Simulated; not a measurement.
Base system: GeSe in the wurtzite structure (space group P6_3mc, No. 186; a = 4.790 Å, c = 5.862 Å; a hypothetical phase, not in the database extracts checked). Axes: x lies along a and z along c of the hexagonal cell.

Level of theory: PBE, PAW, 420 eV (no spin-orbit coupling), earlier PAW set.

Before the change:

The band gap is 0.92 eV. The smallest direct gap comes out as 1.29 eV and the shortest interatomic distance comes out as 2.604 Å.

The change: a free-standing slab of 1 layer (4 atoms, 4 a layer) is cut normal to the y axis, with 15 Å of vacuum; its atoms are relaxed with the in-plane cell held at bulk.

Problem. What happens to the band gap, smallest direct gap, shortest interatomic distance and gap character?

Solution. The band gap rises by 0.282 eV to 1.21 eV; the smallest direct gap increases by 0.38 eV to 1.67 eV; the shortest interatomic distance falls by 0.1417 Å (2.604 Å → 2.463 Å); the gap character comes out as indirect, Γ–X (75 % along) → Z.

Semilocal Kohn–Sham gaps tend to fall short of experiment. Stability against distortions was not tested. Labels are those of the standard path for the cell's own space group.
